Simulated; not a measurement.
# A computed series for PbSe: response to strain

Base system: PbSe in the rock salt structure (space group Fm-3m, No. 225; a = 6.178 Å). Axes: x, y, z lie along the cube axes.

Strains are applied to the cell and any free atomic positions relax; under biaxial strain the out-of-plane vector relaxes too.

The values are results of r2SCAN, PAW, 500 eV (spin-orbit coupling left out), not measurements.

Notes on the quantities. in-plane stress: mean in-plane stress (compression positive).

```tsv
case	band gap	in-plane stress	volume per atom
base	0.67 eV	–	29.48 Å³
biaxial strain +0.42 %, plane normal [111], relaxed out of plane	0.62 eV	-0.3 GPa	29.59 Å³
biaxial strain +0.83 %, plane normal [111], relaxed out of plane	0.58 eV	-0.6 GPa	29.71 Å³
biaxial strain +1.25 %, plane normal [111], relaxed out of plane	0.54 eV	-0.9 GPa	29.82 Å³
biaxial strain +1.67 %, plane normal [111], relaxed out of plane	0.50 eV	-1.2 GPa	29.94 Å³
biaxial strain +2.08 %, plane normal [111], relaxed out of plane	0.46 eV	-1.5 GPa	30.05 Å³
biaxial strain +2.50 %, plane normal [111], relaxed out of plane	0.42 eV	-1.7 GPa	30.16 Å³
```

Spin-orbit coupling, missing from these scalar runs, strongly narrows the gap of PbSe, so the unstrained gap here is well above the measured one. Gaps are Kohn–Sham eigenvalue differences. No phonon test of stability was made.
